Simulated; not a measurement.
Worked example: self-consistent single point of CaI2 (P-3m1, 3 atoms in the cell) in the unnamed code

Method: PBEsol, PAW files made with PBE (plane waves; the unnamed code).

Input as run:

Unnamed-code input:
```yaml
crystal:
  lattice:
    - [4.52897000, 0.00000000, 0.00000000]
    - [-2.26448500, 3.92220300, 0.00000000]
    - [0.00000000, 0.00000000, 7.20983000]
  atoms:
    - { symbol: Ca, position: [0.00000000, 0.00000000, 0.00000000] }
    - { symbol: I, position: [0.33333300, 0.66666700, 0.24430000] }
    - { symbol: I, position: [0.66666700, 0.33333300, 0.75570000] }
basis:
  ecutwfc: 420.0
kpoints:
  mp_grid:
    grid: [5, 5, 3]
hamiltonian:
  xc: pbesol
  pseudopotentials:
    paw: { folder: ./paw }
    kind: paw
scf:
  occupations:
    method: fixed
output:
  forces: true
  eigenvalues: true
  stress: true
```

The program printed (abridged):

```
WARN the atoms were moved onto the symmetric positions of the space group found under crystal.symmetry.tolerance 1.0e-5 (fractional …
WARN dft: RAYON_NUM_THREADS=1 ignored (pool sized by the plan → 1); use --threads N
Pseudopotentials: kind: paw
Pseudopotential: Ca, paw, valence charge 10
Pseudopotential: I, paw, valence charge 17
Crystal: 3 atoms, lattice volume = 128.072 Å³
Basis set: ecut = 420 eV, 2503 PW (Γ), exchange–correlation on 64×64×100 points (8 copies of the dense FFT grid, shifted against one another)
Bands: 27, of which v1, the nominal top of the filled ones, is band 22 counted from 1 (21 counted from 0)
Symmetry: 12 space group operations
Space group: P-3m1 (ITA 164), of the structure as read, at distance tolerance 5.0e-5 Å
k-points: 12 of 75
PAW frozen core: Ca, regenerated for the run's functional, and the local potential with it
PAW frozen core: I, regenerated for the run's functional, and the local potential with it
Initial density: superposition of atomic densities (chi_scale 0.1, normalization cell, long waves kept (reshape's long-wave potential 0.12 eV rms))
Initial wavefunctions: pseudopotential atomic-orbital guess
Eigensolver: davidson
Functional: x = pbesol(κ = 0.804, μ = 0.12345679012345678), c = pbesol(β = 0.046)
SCF iter   1: F=—  HF=-16667.759531 eV  |F-HF|=—  |Δ(HF+E_count)|=         —  Δρ=7.37e-2  dr2=2.50e1  ethr=3.10e-3  ⟨swp⟩=7.6  Hψ=1414  notcnv=0  defer=27
all-band conjugate gradients solve this SCF's bands
preconditioner: auto → Resta (q_TF=auto, 2.283 Å⁻¹)
SCF iter   2: F=—  HF=-16663.426661 eV  |F-HF|=—  |Δ(HF+E_count)|=    4.33e0  Δρ=1.15e-2  dr2=4.84e-1  ethr=3.10e-3  ⟨swp⟩=6.9  Hψ=1108  notcnv=0  defer=28
SCF iter   3: F=—  HF=-16663.381364 eV  |F-HF|=—  |Δ(HF+E_count)|=   4.53e-2  Δρ=6.73e-3  dr2=1.54e-1  ethr=1.10e-3  ⟨swp⟩=2.8  Hψ=480  notcnv=0  defer=32
SCF iter   4: F=—  HF=-16663.367857 eV  |F-HF|=—  |Δ(HF+E_count)|=   1.35e-2  Δρ=1.83e-3  dr2=9.97e-3  ethr=3.51e-4  ⟨swp⟩=3.9  Hψ=487  notcnv=0  defer=35
SCF iter   5: F=—  HF=-16663.369957 eV  |F-HF|=—  |Δ(HF+E_count)|=   2.10e-3  Δρ=5.48e-4  dr2=9.91e-4  ethr=2.27e-5  ⟨swp⟩=2.9  Hψ=461  notcnv=0  defer=36
SCF iter   6: F=—  HF=-16663.371262 eV  |F-HF|=—  |Δ(HF+E_count)|=   1.31e-3  Δρ=2.03e-4  dr2=1.13e-4  ethr=2.25e-6  ⟨swp⟩=3.2  Hψ=521  notcnv=0  defer=34
SCF iter   7: F=—  HF=-16663.371524 eV  |F-HF|=—  |Δ(HF+E_count)|=   2.62e-4  Δρ=7.38e-5  dr2=1.92e-5  ethr=2.56e-7  ⟨swp⟩=3.2  Hψ=647  notcnv=0  defer=32
SCF iter   8: F=—  HF=-16663.371548 eV  |F-HF|=—  |Δ(HF+E_count)|=   2.41e-5  Δρ=3.01e-5  dr2=2.72e-6  ethr=4.37e-8  ⟨swp⟩=2.0  Hψ=589  notcnv=0  defer=31
SCF iter   9: F=—  HF=-16663.371556 eV  |F-HF|=—  |Δ(HF+E_count)|=   8.14e-6  Δρ=7.84e-6  dr2=1.77e-7  ethr=6.17e-9  ⟨swp⟩=2.2  Hψ=410  notcnv=0  defer=31
SCF iter  10: F=-16663.371557 eV  HF=-16663.371557 eV  |F-HF|=3.84e-8  |Δ(HF+E_count)|=   4.75e-7  Δρ=3.03e-6  dr2=1.97e-8  ethr=2.27e-10  ⟨swp⟩=16.7  Hψ=2298  notcnv=0
SCF 1 converged in 10 iterations: F = -16663.371557 eV  dr2 = 1.97e-8
SCF converged after 10 iterations
Free energy (F): -16663.371557 eV
Harris-Foulkes:  -16663.371557 eV  (|F-HF|=3.84e-8)
Internal energy: -16663.371557 eV  (E = F + TS)
E sigma→0 (E₀):  -16663.371557 eV
Fermi energy:    3.502746 eV
--- Per-component energies (eV) ---
  E_band       = -974.362478
  E_kinetic    = 571.650978
  E_local      = -5654.304284  (includes V_loc(G=0)·N_el)
  E_nonlocal   = 327.737084
  E_hartree    = 2446.613071
  E_xc         = -340.417769
  E_vxc        = -379.035406  (∫ρ·V_xc dr)
  E_paw        = -10253.069352  (= ΣΔE_a)
  E_vpaw       = -733.631123  (= ΣTr[D̂ρ^β])
  E_aug_tail   = -0.004957  (compensation charges beyond the density's cutoff)
  E_ewald      = -3762.519394
  E_core_change = 0.943066  (= ΣΔE_core)
  E_smearing   = -0.000000  (= −TS)
  E_closure    = 0.000000  (closes the sum)
  Σ components = -16663.371557   (vs F -16663.371557, Δ=0.00e0)
--- Forces (eV/Å), atoms counted from 1 ---
  atom   1  Ca    -0.00000000    -0.00000000     0.00000000
  atom   2  I     -0.00000000    -0.00000000    -0.14468758
  atom   3  I      0.00000000     0.00000000     0.14468758
  max |Σ_I F_I| component: 2.31e-18 eV/Å
--- Stress (GPa, compression-positive) ---
       -1.041491       0.000000      -0.000000
        0.000000      -1.041491      -0.000000
       -0.000000      -0.000000      -0.757139
  P = ⅓ Tr σ = -0.9467 GPa (-9.467 kbar)
  The stress holds the Pulay correction. Without it, at fixed plane waves, as pw.x and ABINIT print it: P = -0.9567 GPa
--- Band table (eV; the first three rows and the last of 12) ---
  k-point 0: bands = ["-39.8023", "-39.8023", "-39.8023", "-39.8023", "-39.7955", "-39.7955", "-39.7953", "-39.7953", "-39.7916", "-39.7915", "-36.1579", "-17.2581", "-17.2261", "-17.2261", "-7.8699", "-7.4418", "1.0659", "2.6163", "2.6163", [...]
  k-point 1: bands = ["-39.8023", "-39.8023", "-39.8022", "-39.8022", "-39.7955", "-39.7955", "-39.7953", "-39.7953", "-39.7915", "-39.7915", "-36.1579", "-17.2582", "-17.2261", "-17.2261", "-7.8001", "-7.5238", "1.4501", "2.6631", "2.6631", [...]
  k-point 2: bands = ["-39.8023", "-39.8023", "-39.8022", "-39.8022", "-39.7955", "-39.7955", "-39.7953", "-39.7952", "-39.7915", "-39.7914", "-36.1573", "-17.2545", "-17.2388", "-17.2286", "-7.7560", "-7.4295", "1.3042", "2.1747", "2.4969", [...]
  k-point 11: bands = ["-39.8024", "-39.8022", "-39.8021", "-39.8021", "-39.7956", "-39.7955", "-39.7954", "-39.7953", "-39.7914", "-39.7914", "-36.1559", "-17.2583", "-17.2463", "-17.2416", "-7.4612", "-7.4381", "1.2598", "1.5525", "2.0377", [...]
```

The run converged in 10 iterations.

The starting cell comes from a database of computed structures (which also holds hypothetical and non-ambient phases and stackings), without a prior relaxation at this level. Spin-orbit coupling is off. The unnamed code's pressure includes its estimate of the finite-basis (Pulay) stress. A band gap read from this run's mesh would not be converged: another mesh or the band path of this cell gives a smaller one.
